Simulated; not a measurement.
Zinc-blende CdSe under load (space group Imm2), r2SCAN with spin-orbit coupling, rigid bands. Condition of this run: uniaxial stress along [110] of 1 GPa (compression positive) (the target of the relaxation). Band gap 0.89 eV, N_c = 7.83e17 cm⁻³ and N_v = 1.19e19 cm⁻³ at 300 K, conductivity masses along x (a = (-0.03, 3.03, 3.12) Å; b = (3.03, -0.03, 3.12) Å; c = (3.00, 3.00, 0.00) Å) of 0.102 mₑ (electrons) and 0.492 mₑ (holes). Take k_BT = 0.02585 eV.

Q: Find the intrinsic carrier density and the intrinsic Fermi level.

A: n_i = √(N_c N_v) exp(−E_g/2k_BT) = 3.05e18 × exp(−17.21) = 1.0e11 cm⁻³. The level lies (k_BT/2) ln(N_v/N_c) = 35 meV from mid-gap (positive towards the conduction band). Each 0.1 eV added to the gap lowers n_i by a factor of 6.9.

Q: What thermal injection velocity √(2k_BT/πm) limits a ballistic channel along x?

A: 1.68e7 cm/s for electrons and 7.67e6 cm/s for holes, a ratio of √(m_h/m_e) = 2.20, for dilute carriers.

Q: A film of it is 8 nm thick, with its normal along x. Estimate the confinement energies in an infinite well.

A: ħ²π²/(2m t²) = 0.376 eV·nm²/(m/mₑ × t²) gives 57.6 meV for electrons and 11.9 meV for holes, so the gap would widen to about 0.96 eV. Finite barriers and nonparabolic bands lower this, and with several valleys or bands the heaviest mass along the normal sets the lowest level, not this average.

Rigid bands with the computed gap, which r2SCAN puts well below the measured one, so the real n_i is far lower; masses take one relaxation time for all states.
